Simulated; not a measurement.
# Band gap of Ge2Sb2Te5 (P-3m1, No. 164, 9 atoms in the cell; start mp-1224375) at several levels of theory

No measured value is used here.

```tsv
level (code)	value (eV)
LDA	___
PBE+SOC	0.19
PBEsol+SOC	0.20
r²SCAN+SOC	0.17 (direct)
HSE06+SOC	0.10 (direct)
PBE0	___
```

### Question
Some entries are withheld; supply them.

### Answer

- LDA, value (eV): 0.14
- PBE0, value (eV): 0.74

Computed values are for a static lattice. Spin–orbit coupling is included only where a level's name says +SOC; with heavier elements it mostly lowers gaps and can invert bands.  All gaps are those on the k mesh of the run (12×12×2 for LDA, 6×6×2 for the other levels) and can be too large. Values are at the PBE-D3(BJ) cell. Cutoffs and k meshes differ between the levels. The program's density-functional and Hartree–Fock values are scalar-relativistic unless marked +SOC, with PAW data made under PBE.

A start named mp-… is a Materials Project structure, which need not be a measured phase.
